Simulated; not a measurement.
Base system: As in the A7 type structure (space group R-3m, No. 166; a = 3.761 Å, c = 10.734 Å (hexagonal axes); layered).

All numbers come from an electronic-structure code, r2SCAN+rVV10, PAW, cutoff 500 eV, no spin-orbit coupling.

One change was made to it. Results:

The shortest interatomic distance grows by 0.551 Å, from 2.517 Å to 3.068 Å; the density increases by 4.10 g/cm³ to 9.78 g/cm³.

What was done to the base?
(A) As → Ge
(B) As → In
(C) As → Pb
(D) As → Bi

D, As → Bi. For comparison, the density in the other runs: As → In gives 7.20 g/cm³; As → Pb gives 10.66 g/cm³; As → Ge gives 6.33 g/cm³.

Stability against distortions was not tested. As relaxed here, Ge is a hypothetical phase, not in the database extracts checked. For In in this form, whether it has been made was not checked. In, Pb and Ge (to Pm-3m) changed shape or symmetry markedly on relaxing and may have left the parent's structure type. This is not the structure that In has at room temperature and ambient pressure. This is not the structure that Pb has at room temperature and ambient pressure.
